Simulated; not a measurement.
# Sr2TaNO3 (Immm, No. 71, 7 atoms in the cell; start mp-1218704)

Computed with dielectric-dependent PBEsol hybrid (PAW).

Settings: plane-wave cutoff 460 eV, 8×8×8 k mesh, Fermi–Dirac smearing 0.01 eV, exact-exchange fraction 0.161 as found, scalar-relativistic PAW data made under PBE.

Cell (relaxed with PBEsol):

```xyz
7
Lattice="-1.9957 2.0251 6.2758 1.9957 -2.0251 6.2758 1.9957 2.0251 -6.2758" Properties=species:S:1:pos:R:3 pbc="T T T"
Sr     0.0000     0.0000     8.0926
Sr     0.0000     0.0000     4.4589
Ta     0.0000     0.0000     0.0000
N      0.0000     2.0251     0.0000
O      0.0000     0.0000    10.5252
O      0.0000     0.0000     2.0263
O      1.9957     0.0000     0.0000
```

```json
{
  "band_gap": "1.74 eV (on the SCF k mesh)"
}
```

Note: cell and atoms aren't relaxed at this level (largest force component 0.22 eV/Å, pressure -1.7 GPa).

Spin–orbit coupling is not included.

Static lattice: no zero-point or thermal effects.

Cost on a shared machine: around 40 core-minutes (rough).

A start named mp-… is a Materials Project structure, which need not be a measured phase.

The program is a quantum-chemistry and plane-wave code.
